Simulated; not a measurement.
Consider CuCl in the zinc blende structure (space group F-43m, No. 216; a = 5.424 Å).

Calculations: PBE, spin-orbit coupling left out.

Its conduction minimum is a single valley at Γ with mass 0.22 mₑ.

Now apply this change: electron doping at 5.0×10^20 cm⁻³ (0.0199 per cell), with a uniform compensating background at fixed cell and a 300 K Fermi–Dirac width.

Q: Where would a parabolic band put the Fermi level, and where does the calculation put it?

A: k_F = (3π²n)^(1/3) = 0.246 Å⁻¹, so ħ²k_F²/2m ≈ 1.0 eV above the band edge at zero temperature. The calculation gives 0.65 eV (to 0.05 eV): the band is strongly non-parabolic and rises more slowly than the parabola away from Γ. PBE's gap of 0.53 eV is far too small for CuCl, which exaggerates this non-parabolicity.

Carriers are added with a uniform compensating background; total energy and stress of such cells depend on the potential's zero and are not compared; many-body gap narrowing is missing at this level. The levels and masses belong to the bands next to the band gap. Effective masses come from finite differences of ±0.01 Å⁻¹. Stability against distortions was not tested. No Hubbard U is applied. The final runs are not spin-polarised.
